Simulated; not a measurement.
**alpha quartz (0 0 1) on diamond (1 1 1) (film strained to the substrate, faces as cut)**

A periodic stack without vacuum, alpha quartz (0 0 1) on diamond (1 1 1) (film strained to the substrate, faces as cut): substrate slab C56, film Si5O12, surface cells [[-2, 2], [-2, 0]] and [[1, 0], [1, 1]], film strained by +0.6 and +0.6 %, faces C/C and O/O as cut (like faces can put a slab off its formula).

The start was prepared with a machine-learned potential, and the result was relaxed without spin polarisation, with the in-plane cell held, to forces under 0.04 eV/Å. It is not a minimum of the lower, spin-polarised state; the film can end far from its bulk form.

Computed with PBE (plane waves to 420 eV, PAW). Spin–orbit coupling is left out; PBE gaps are too small against experiment. Its k-point mesh 5×5×1, Fermi–Dirac width 0.05 eV.

- interface area = 22.1 Å²
- period = 25.34 Å
- gaps between the outermost planes at the two interfaces = 1.07 and 1.07 Å
- C–O contacts across the interfaces within 1.22 times the sum of covalent radii = 4, mean 1.39 Å
- spin-polarised check at this geometry = local moments that cancel in total (absolute sum 3.5 μB per cell), energy 0.59 eV per cell below the run without spin, forces above 1 eV/Å on some atoms, so the geometry would relax further

```xyz
73
Lattice="5.0504 0.0003 -0.1038 2.5254 4.3743 -0.0092 -0.0110 -1.3849 25.3293" Properties=species:S:1:pos:R:3 pbc="T T T"
C      1.0219     1.8259     0.5226
C      3.5519     1.9851     0.5014
C      2.3199     2.6638     0.4951
C      4.8525     2.8067     0.4363
C      1.0500     1.2363     1.9876
C      3.5730     1.2361     1.8854
C      2.3229     3.3754     1.8970
C      4.8605     3.3640     1.8786
C      6.1256     4.1171     2.2998
C      3.5919     4.1094     2.3573
C      4.8539     1.9223     2.4748
C      2.3203     1.9117     2.5383
C      6.1502     4.0926     3.9134
C      3.6177     4.0859     3.9678
C      4.8747     1.9006     3.9795
C      2.3545     1.9004     4.0358
C      3.6261     2.6304     4.5113
C      6.1527     2.6323     4.4534
C      2.3678     0.4300     4.4906
C      4.8922     0.4326     4.4418
C      3.6599     2.6151     6.0527
C      6.1849     2.6159     5.9957
C      2.3989     0.4159     6.0434
C      4.9234     0.4173     5.9948
C      1.1468     1.1457     6.5892
C      3.6707     1.1451     6.5436
C      2.4076     3.3344     6.6013
C      4.9344     3.3345     6.5456
C      1.1790     1.1307     8.1356
C      3.7021     1.1302     8.0966
C      2.4391     3.3185     8.1479
C      4.9671     3.3194     8.0857
C      3.7088    -0.3334     8.6001
C      1.1935    -0.3290     8.6409
C      4.9823     1.8566     8.5840
C      2.4451     1.8519     8.6450
C      3.7406    -0.3479    10.1514
C      1.2265    -0.3458    10.1810
C      5.0153     1.8416    10.1280
C      2.4757     1.8368    10.1991
C      3.7564     2.5626    10.6496
C      6.2821     2.5722    10.6634
C      2.4923     0.3758    10.7197
C      5.0217     0.3716    10.6090
C      3.7864     2.5434    12.1477
C      6.3189     2.5683    12.2776
C      2.5288     0.3703    12.3293
C      5.0538     0.3693    12.1132
C      6.3002     1.0978    12.7044
C      3.8377     1.1077    12.7033
C      7.6265     3.2928    12.6974
C      5.0540     3.2798    12.7842
C      5.8240     0.8168    14.1491
C      4.3653     1.3832    14.1662
C      8.2889     3.6541    14.0799
C      4.4426     2.9266    14.1873
Si     2.6225     1.0897    16.3053
Si     5.2405     0.9430    19.9547
Si     4.0206     3.1706    18.1524
O      3.8062     0.7214    15.2572
O      5.0489     2.1209    18.8499
O      2.4013    -0.1794    17.2859
O      1.3435     1.4328    15.3662
O      0.6525    -0.4218    19.3100
O      2.9447     2.3935    17.2120
Si     2.7302     1.0187    21.8584
Si     1.6212    -1.2236    23.7172
O      3.8363     0.6694    20.7211
O      5.0872     2.2207    24.6495
O      2.5866    -0.2968    22.8039
O      1.3146     1.3848    21.1467
O      5.7642    -0.3771    24.6602
O      3.1578     2.3188    22.7326
```
